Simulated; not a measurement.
## HfO2 under a change: biaxial strain −0.14 %, plane normal [001], relaxed out of plane

The reference is HfO$_{2}$ (space group P4_2/nmc, No. 137; a = 3.6048 Å, c = 5.2650 Å). Axes: x, y, z lie along a, b, c of the conventional cell.

Now apply this change: compressive biaxial strain of 0.14 % in the plane normal to [001], as in epitaxy on a mismatched substrate; the out-of-plane cell vector and the atoms relax.

Calculations: Kohn–Sham DFT with the PBE functional, run with PAW and 420 eV plane waves, no SOC, earlier PAW set. Settings: 9×9×6 k-points, 0.05 eV Fermi–Dirac smearing.

The volume per atom shrinks by 0.02 Å³ (11.40 Å³ → 11.38 Å³) and the space group stays P4_2/nmc (No. 137). The shortest interatomic distance stays essentially unchanged (3.911 bohr against 3.908 bohr) and the pressure (mean of the normal stresses, compression positive) goes from zero to 0.52 GPa. The band gap stays 4.67 eV and the gap character remains indirect, Z → Γ. The smallest direct gap stays essentially unchanged (4.73 eV against 4.74 eV) and the width of the top valence band stays essentially unchanged (0.94 eV against 0.95 eV). The electron mass (principal values) is still 0.88, 0.88, 1.0 mₑ (at Γ) and the out-of-plane strain is +0.07 %. The mean in-plane stress (compression positive) amounts to +0.8 GPa.

Cost of the whole job for the changed cell (relaxation, final SCF and bands): about 100 core-seconds (a rough figure).

Spin-orbit coupling, missing from the scalar runs, can matter with Hf. Masses are band curvatures over ±0.01 Å⁻¹ around the edge. Whether these cells are dynamically stable was not tested. This is not the structure that HfO2 has at room temperature and ambient pressure.
